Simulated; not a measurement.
**LaB6: response to strain**

Take LaB₆ (space group Pm-3m, No. 221; a = 4.155 Å) as the base. Axes: x, y, z lie along the cube axes.

Strains are applied to the cell and any free atomic positions relax; under biaxial strain the out-of-plane vector relaxes too; under stress the whole cell relaxes.

Computed with an electronic-structure code, PBE, PAW, cutoff 420 eV, no spin-orbit coupling.

Notes on the quantities. pressure: mean of the normal stresses, compression positive; energy relative to the base: free energy F.

| case | volume per atom | pressure | energy relative to the base | space group |
|---|---|---|---|---|
| base | 10.25 Å³ | 0.0 GPa | 0 meV/atom | Pm-3m (No. 221) |
| biaxial strain −0.96 %, plane normal [001], relaxed out of plane | 10.06 Å³ | 3.3 GPa | +3.0 meV/atom | P4/mmm (No. 123) |
| biaxial strain +2.81 %, plane normal [001], relaxed out of plane | 10.80 Å³ | -8.1 GPa | +23 meV/atom | P4/mmm (No. 123) |
| biaxial strain −1.86 %, plane normal [111], relaxed out of plane | 10.02 Å³ | 4.1 GPa | +7.2 meV/atom | R-3m (No. 166) |
| isotropic strain −2.57 % | 9.48 Å³ | 15.7 GPa | +35 meV/atom | Pm-3m (No. 221) |
| uniaxial strain ε_yy = −5.23 % | 9.71 Å³ | 10.7 GPa | +45 meV/atom | P4/mmm (No. 123) |
| uniaxial stress, 3 GPa compression along x | 10.19 Å³ | – | +0.6 meV/atom | P4/mmm (No. 123) |
| uniaxial stress, 8 GPa tension along z | 10.41 Å³ | – | +4.6 meV/atom | P4/mmm (No. 123) |
| tensor shear ε_xy = −0.95 % | 10.25 Å³ | 0.0 GPa | +1.0 meV/atom | Cmmm (No. 65) |

Without a gap, meshes like the base's 11×11×11 leave anisotropic stresses uncertain by several tenths of a GPa, and small strain energies with them. Beyond what the load breaks, stability against distortions was not tested. All final runs are without spin polarisation. An odd electron count without spin: LaB6.
